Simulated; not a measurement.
# Step by step: formation energy of the neutral Bi_Si in Si (diamond, Fd-3m)

This concerns the formation energy of the neutral Bi_Si in Si (diamond, Fd-3m). Reaction: Bi (R-3m) + 215 Si (diamond) → cell A.

A: a supercell of 216 sites of Si (diamond, Fd-3m) with Bi on a Si site (4 Si at 2.65 Å); an odd number of electrons; spin state with PBE: no moments. The real neutral Bi donor holds one unpaired electron (spin 1/2), which this run shares evenly between both spins.

Method: PAW, neutral cells at 0 K with nuclei at rest, on structures from PBE. The program runs with its default PAW set. Larger cells are relaxed from a start prepared with the learned potential CHGNet till forces fall under 0.03 eV/Å, which some starts already meet. A dispersion term (D3(BJ), or D4 for r2SCAN) was computed beside these levels and is taken off wherever the name lacks it. Space groups of crystals are read within 0.01 Å. Spin-orbit coupling is left out. Mesh and cell size may move defect energies by 0.1 eV or more. Cell A has symmetry P-43m within 0.02 Å and got no random move, so less symmetric positions, which may lie lower, weren't tried.

Total energies of the cells in eV, at zero smearing width. They compare only within one column; the weights balance every element.

```csv
cell,atoms,weight,PBE
A: Si:Bi_Si,216,+1,-149090.95454
Bi (R-3m),2,−1/2,-24793.09826
Si (diamond),216,−215/216,-137331.84105
```

PBE: (-149090.95454) − 1/2 × (-24793.09826) − 215/216 × (-137331.84105) = 1.640 eV.

What follows from the PBE value: With the reservoirs of the reaction as written, and without entropy terms or charged states, the share of sites that hold the defect in equilibrium is exp(−1.64 eV/k_BT) = 5.4×10^-9 at 1000 K.
